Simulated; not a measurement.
The reference is PbSe in the rock salt structure (space group Fm-3m, No. 225; a = 6.218 Å). Axes: x, y, z lie along the cube axes.

Computed with PBE, no spin-orbit coupling.

Strains are applied to the cell and any free atomic positions relax; under biaxial strain the out-of-plane vector relaxes too.

One change was made to it. Results:

The energy goes up by 3.7 meV/atom; the band gap falls by 0.25 eV (0.43 eV → 0.18 eV).

### Question
Which of these changes matches the shifts?
A. biaxial strain −1.67 %, plane normal [111], relaxed out of plane
B. biaxial strain −1.25 %, plane normal [111], relaxed out of plane
C. biaxial strain −2.08 %, plane normal [111], relaxed out of plane

### Answer
A, biaxial strain −1.67 %, plane normal [111], relaxed out of plane. For comparison, the band gap in the other runs: biaxial strain −1.25 %, plane normal [111], relaxed out of plane gives 0.25 eV; biaxial strain −2.08 %, plane normal [111], relaxed out of plane gives 0.11 eV.

With Pb present, leaving out spin-orbit coupling can change the band edges. No phonon test of stability was made. The zero or small gap of PbSe under biaxial strain −1.67 %, plane normal [111], relaxed out of plane, PbSe under biaxial strain −1.25 %, plane normal [111], relaxed out of plane and PbSe under biaxial strain −2.08 %, plane normal [111], relaxed out of plane can change with the level of theory.
